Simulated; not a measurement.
A structure of fluorite-type CoSi2 (0 0 1) on wurtzite GaN (1 1 0) (film strained to the substrate, faces as cut) off equilibrium:

```xyz
60
Lattice="5.5746 0.0000 -0.0510 0.0000 5.2431 0.0339 0.6798 -1.1330 25.7499" Properties=species:S:1:pos:R:3 pbc="T T T"
Ga     2.1061     2.7516     0.6780
Ga     0.2174     0.1553     0.6661
N      2.0116     4.6865     1.0061
N      0.2737     2.1085     0.8781
Ga     4.9097     2.7981     2.3698
Ga     3.0621     0.1774     2.3900
N      4.9128     4.7730     2.3731
N      3.0571     2.1460     2.3836
Ga     2.1401     2.7933     4.0004
Ga     0.2980     0.1680     3.9946
N      2.1503     4.7609     4.0451
N      0.2880     2.1381     4.0241
Ga     4.9493     2.7790     5.5854
Ga     3.1010     0.1590     5.5920
N      4.9527     4.7473     5.5913
N      3.0964     2.1262     5.5919
Ga     2.1836     2.7628     7.2059
Ga     0.3253     0.1405     7.2044
N      2.1799     4.7315     7.2343
N      0.3278     2.1102     7.2288
Ga     4.9866     2.7497     8.7850
Ga     3.1283     0.1289     8.7867
N      4.9817     4.7182     8.8098
N      3.1335     2.0966     8.8099
Ga     2.2205     2.7386    10.4171
Ga     0.3511     0.1172    10.4162
N      2.2020     4.7050    10.4421
N      0.3724     2.0839    10.4402
Ga     5.0907     2.7139    12.0528
Ga     3.0985     0.0824    12.0518
N      4.9631     4.6803    12.0056
N      3.2209     2.0515    11.9963
Ga     2.6066     2.6744    13.7400
Ga     5.6681     0.0939    13.6820
N      1.9786    -0.6492    13.6099
N      6.2394     1.9701    13.6246
Co     5.4335     0.9304    19.5986
Co     2.7036     3.5465    19.6159
Co     2.5027     0.9372    16.8305
Co     5.4607     3.5846    16.9466
Co     5.5648     0.8528    24.9035
Co     2.7146     3.4872    24.8375
Co     2.7220     0.8951    22.2459
Co     5.5103     3.5154    22.2257
Si     1.2634     2.2433    18.3453
Si     4.0609    -0.3581    18.3089
Si     4.0306     2.2457    18.3144
Si     1.2747    -0.3673    18.3108
Si     4.0665     2.1903    15.7729
Si     1.8350    -0.7141    15.4222
Si     0.9018     2.1831    15.5687
Si     4.1956    -0.2935    15.7203
Si     1.3274     2.1810    23.6287
Si     4.1427    -0.4244    23.6711
Si     4.1555     2.1819    23.6609
Si     1.3390    -0.4275    23.5876
Si     4.0828     2.2306    20.9909
Si     1.3062    -0.3973    20.9523
Si     1.3046     2.2213    20.9769
Si     4.0951    -0.4032    20.9740
```

These are PBE (plane waves to 420 eV, PAW) values and carry that method's errors. Scalar-relativistic, without spin–orbit coupling; the runs are not spin-polarised. Its k-point mesh 5×5×1, Fermi–Dirac width 0.05 eV.

### Question
What forces act on the atoms (eV/Å, in the order given), and what is the pressure?

### Answer
```json
[
 {"atom": "Ga1", "Fx": "0.277", "Fy": "-0.257", "Fz": "1.207"},
 {"atom": "Ga2", "Fx": "0.085", "Fy": "0.090", "Fz": "1.319"},
 {"atom": "N3", "Fx": "-0.257", "Fy": "0.084", "Fz": "-0.881"},
 {"atom": "N4", "Fx": "-0.027", "Fy": "-0.091", "Fz": "-0.402"},
 {"atom": "Ga5", "Fx": "-0.054", "Fy": "0.081", "Fz": "0.010"},
 {"atom": "Ga6", "Fx": "0.129", "Fy": "0.088", "Fz": "0.073"},
 {"atom": "N7", "Fx": "-0.253", "Fy": "-0.195", "Fz": "-0.565"},
 {"atom": "N8", "Fx": "0.029", "Fy": "-0.130", "Fz": "-0.556"},
 {"atom": "Ga9", "Fx": "-0.069", "Fy": "0.012", "Fz": "-0.210"},
 {"atom": "Ga10", "Fx": "0.065", "Fy": "0.043", "Fz": "-0.230"},
 {"atom": "N11", "Fx": "-0.021", "Fy": "0.023", "Fz": "0.056"},
 {"atom": "N12", "Fx": "-0.017", "Fy": "0.054", "Fz": "0.076"},
 {"atom": "Ga13", "Fx": "0.049", "Fy": "-0.080", "Fz": "-0.131"},
 {"atom": "Ga14", "Fx": "-0.063", "Fy": "-0.074", "Fz": "-0.095"},
 {"atom": "N15", "Fx": "-0.007", "Fy": "0.037", "Fz": "0.069"},
 {"atom": "N16", "Fx": "0.007", "Fy": "0.040", "Fz": "0.096"},
 {"atom": "Ga17", "Fx": "0.015", "Fy": "-0.059", "Fz": "0.049"},
 {"atom": "Ga18", "Fx": "-0.013", "Fy": "-0.052", "Fz": "0.043"},
 {"atom": "N19", "Fx": "0.006", "Fy": "0.053", "Fz": "0.030"},
 {"atom": "N20", "Fx": "-0.001", "Fy": "0.048", "Fz": "0.022"},
 {"atom": "Ga21", "Fx": "0.010", "Fy": "-0.042", "Fz": "0.191"},
 {"atom": "Ga22", "Fx": "-0.017", "Fy": "-0.048", "Fz": "0.195"},
 {"atom": "N23", "Fx": "-0.002", "Fy": "0.063", "Fz": "-0.120"},
 {"atom": "N24", "Fx": "0.003", "Fy": "0.067", "Fz": "-0.136"},
 {"atom": "Ga25", "Fx": "0.116", "Fy": "-0.076", "Fz": "0.214"},
 {"atom": "Ga26", "Fx": "-0.070", "Fy": "-0.066", "Fz": "0.201"},
 {"atom": "N27", "Fx": "-0.071", "Fy": "0.062", "Fz": "0.184"},
 {"atom": "N28", "Fx": "0.061", "Fy": "0.070", "Fz": "0.197"},
 {"atom": "Ga29", "Fx": "0.281", "Fy": "-0.049", "Fz": "0.095"},
 {"atom": "Ga30", "Fx": "-0.249", "Fy": "0.053", "Fz": "-0.057"},
 {"atom": "N31", "Fx": "-0.410", "Fy": "-0.017", "Fz": "0.227"},
 {"atom": "N32", "Fx": "0.485", "Fy": "-0.033", "Fz": "0.098"},
 {"atom": "Ga33", "Fx": "-0.030", "Fy": "-0.286", "Fz": "-1.133"},
 {"atom": "Ga34", "Fx": "-0.183", "Fy": "-0.071", "Fz": "-1.110"},
 {"atom": "N35", "Fx": "0.124", "Fy": "0.020", "Fz": "0.345"},
 {"atom": "N36", "Fx": "0.026", "Fy": "0.449", "Fz": "1.011"},
 {"atom": "Co37", "Fx": "0.181", "Fy": "0.056", "Fz": "0.003"},
 {"atom": "Co38", "Fx": "-0.115", "Fy": "0.017", "Fz": "0.242"},
 {"atom": "Co39", "Fx": "-0.151", "Fy": "-0.391", "Fz": "0.277"},
 {"atom": "Co40", "Fx": "0.381", "Fy": "-0.025", "Fz": "0.207"},
 {"atom": "Co41", "Fx": "0.057", "Fy": "0.264", "Fz": "0.311"},
 {"atom": "Co42", "Fx": "0.390", "Fy": "0.102", "Fz": "1.110"},
 {"atom": "Co43", "Fx": "-0.177", "Fy": "0.032", "Fz": "0.612"},
 {"atom": "Co44", "Fx": "-0.037", "Fy": "0.035", "Fz": "0.818"},
 {"atom": "Si45", "Fx": "0.120", "Fy": "-0.017", "Fz": "-0.093"},
 {"atom": "Si46", "Fx": "-0.026", "Fy": "0.003", "Fz": "-0.266"},
 {"atom": "Si47", "Fx": "-0.101", "Fy": "0.024", "Fz": "-0.146"},
 {"atom": "Si48", "Fx": "-0.084", "Fy": "-0.007", "Fz": "0.146"},
 {"atom": "Si49", "Fx": "-1.006", "Fy": "0.546", "Fz": "-0.603"},
 {"atom": "Si50", "Fx": "0.339", "Fy": "0.333", "Fz": "0.541"},
 {"atom": "Si51", "Fx": "0.152", "Fy": "-0.725", "Fz": "-0.258"},
 {"atom": "Si52", "Fx": "0.360", "Fy": "0.092", "Fz": "-0.113"},
 {"atom": "Si53", "Fx": "-0.124", "Fy": "0.046", "Fz": "-0.612"},
 {"atom": "Si54", "Fx": "0.089", "Fy": "0.187", "Fz": "-0.855"},
 {"atom": "Si55", "Fx": "-0.020", "Fy": "-0.255", "Fz": "-0.498"},
 {"atom": "Si56", "Fx": "-0.229", "Fy": "-0.030", "Fz": "-0.354"},
 {"atom": "Si57", "Fx": "-0.064", "Fy": "-0.047", "Fz": "-0.253"},
 {"atom": "Si58", "Fx": "-0.028", "Fy": "0.015", "Fz": "-0.214"},
 {"atom": "Si59", "Fx": "0.109", "Fy": "-0.053", "Fz": "-0.173"},
 {"atom": "Si60", "Fx": "0.030", "Fy": "-0.013", "Fz": "-0.209"}
]
```

Pressure: -0.50 GPa.
